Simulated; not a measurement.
## ZnSiP2, response to strain

Consider ZnSiP₂ in the chalcopyrite structure (space group I-42d, No. 122).

```
ZnSiP2
1.0
   -2.70926     2.70926     5.26983
    2.70926    -2.70926     5.26983
    2.70926     2.70926    -5.26983
Zn Si P
2 2 4
Direct
  0.00000   0.00000   0.00000
  0.75000   0.25000   0.50000
  0.50000   0.50000   0.00000
  0.25000   0.75000   0.50000
  0.87500   0.85768   0.48268
  0.14232   0.62500   0.01732
  0.37500   0.39232   0.51732
  0.60768   0.12500   0.98268
```

Strains are applied to the cell and any free atomic positions relax.

The values are results of PBE (PAW; 420 eV plane waves; without spin-orbit coupling), not measurements.

Notes on the quantities. pressure: mean of the normal stresses, compression positive.

```tsv
isotropic strain (%)	pressure (GPa)
-3	9.4
-2.25	6.7
-1.5	4.2
-0.75	?
0	0.0
```

**Question.** Fit P = P₀ − Bδ + Cδ² with δ = (1 + ε)³ − 1 to the rows shown and predict the withheld row.

**Answer.** Least squares on the printed values gives P₀ = 0.0 GPa, B = 81.8 GPa (at held cell shape), C = 296 GPa (largest residual 0.0 GPa); this predicts 2.0 GPa, and the run gives 2.0 GPa, in agreement.

No phonon test of stability was made.
